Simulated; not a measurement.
ZnO-ML monolayer (ZnO-ML a predicted or substrate-bound sheet, here free), on its own PBE lattice.

```yaml
crystal:
  lattice:
    - [3.27111, 0.00000, 0.00000]
    - [-1.63556, 2.83287, 0.00000]
    - [0.00000, 0.00000, 18.00000]
  atoms:
    - { symbol: Zn, position: [0.33333, 0.66667, 0.50000] }
    - { symbol: O, position: [0.66667, 0.33333, 0.50000] }
```

Methods: PBE+D3(BJ) (plane waves to 420 eV, PAW); PBE+D3(BJ) with spin-orbit coupling (plane waves to 420 eV, PAW). Geometries and values that name no level are of the first. Values not marked SOC have no spin–orbit coupling; PBE gaps are too small against experiment. Its k-point mesh 12×12×1, Fermi–Dirac width 0.01 eV.

All levels ran on one geometry.

```json
[
 {"level": "PBE", "mesh": "12×12×1", "gap (eV)": "1.66"},
 {"level": "PBE+SOC", "mesh": "12×12×1", "gap (eV)": "1.62"}
]
```

Question: Both band edges of this sheet lie at Γ. How far does spin–orbit coupling split the highest valence and lowest conduction levels at K?

Answer: The top two valence levels by 26 meV, the lowest two conduction levels by 1 meV (PBE+SOC).
